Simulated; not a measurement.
Where the default PAW files enter, the runs use the earlier of the program's two default sets.

Input:

```xyz
3
Lattice="6.9793 0.0000 0.0000 0.0000 7.8939 0.0000 0.0000 3.9470 2.2788" Properties=species:S:1:pos:R:3 pbc="T T T"
Pb     0.0000     0.0000     0.0000
I      1.8901     2.6313     0.0000
I      5.0892     5.2626     0.0000
```

Space group of this cell: P-3m1, CdI2 type. The cell was relaxed by PBE-D3(BJ); by r2SCAN its mean pressure is 0.7 GPa.

Transport runs along the normal of the first two printed cell vectors, the (110) plane of the conventional cell.

The gap is the functional's own, uncorrected, and κ follows it; spin-orbit coupling is left out. Mid-gap means the computed energy nearest the middle.

Task: State the band gap and the smallest decay constant κ at mid-gap according to r2SCAN.

Result: Gap 2.58 eV on a 6×14×14 mesh; κ = 0.211 1/Å, at (0.500, 0.000) of the in-plane reciprocal vectors. At the zone centre the slowest state has κ = 0.24 1/Å.
